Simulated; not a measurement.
FeS2: pressure −1 GPa

The parent structure is FeS2 (space group Pa-3, No. 205; a = 5.403 Å; non-magnetic).

Now apply this change: a negative pressure, −1 GPa.

Computed with plane-wave PAW DFT at the r2SCAN level (unnamed code 500 eV), no spin-orbit coupling. Settings: 5×5×5 k-points, 0.05 eV Fermi–Dirac smearing.

The density decreases by 0.03 g/cm³, from 5.05 g/cm³ to 5.02 g/cm³ and the lattice parameter a grows by 0.012 Å (5.403 Å → 5.415 Å). The shortest interatomic distance goes up by 0.003 Å, from 2.152 Å to 2.155 Å and the band gap grows by 0.01 eV, from 0.92 eV to 0.93 eV (an upper bound: an edge found on the path is not a true extremum; both cells).

Load acts through the strain it causes; cell and atoms are relaxed under it. Whether these cells are dynamically stable was not tested. Starting moments died away, wholly or in part, for the base; another magnetic solution may exist. All final runs are without spin polarisation.
